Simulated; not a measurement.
# Carrier doping in MgO

Base system: MgO in the rock salt structure (space group Fm-3m, No. 225; a = 4.214 Å).

Carriers are added at fixed cell with a uniform background; the Fermi–Dirac width is that of 300 K.

Calculations: PBEsol (PAW; 420 eV plane waves; no spin-orbit coupling). All runs are without spin polarisation; dense holes in the O 2p bands could turn magnetic, which was not tested.

Notes on the quantities. Fermi level from band edge: Fermi level relative to the doped band's edge (positive inside the band; to 0.05 eV).

| change | Fermi level from band edge | gap between the host's bands |
|---|---|---|
| undoped | – | 4.62 eV |
| electrons 5.0×10^20 cm⁻³ | +0.60 eV | 4.61 eV |
| electrons 3.0×10^21 cm⁻³ | +1.55 eV | 4.56 eV |
| electrons 5.0×10^21 cm⁻³ | +2.00 eV | 4.52 eV |
| electrons 2.0×10^22 cm⁻³ | +3.35 eV | 4.28 eV |
| holes 5.0×10^20 cm⁻³ | +0.05 eV | 4.64 eV |
| holes 3.0×10^21 cm⁻³ | +0.15 eV | 4.72 eV |
| holes 5.0×10^21 cm⁻³ | +0.20 eV | 4.79 eV |
| holes 2.0×10^22 cm⁻³ | (withheld) | (withheld) |

**Question.** Fill in the withheld entries from the trend.

**Answer.** 
- holes 2.0×10^22 cm⁻³, Fermi level from band edge: +0.40 eV
- holes 2.0×10^22 cm⁻³, gap between the host's bands: 5.31 eV

Carriers are added with a uniform compensating background; total energy and stress of such cells depend on the potential's zero and are not compared; many-body gap narrowing is missing at this level. Whether these cells are dynamically stable was not tested. The base started in Pnma and relaxed to Fm-3m at this level.
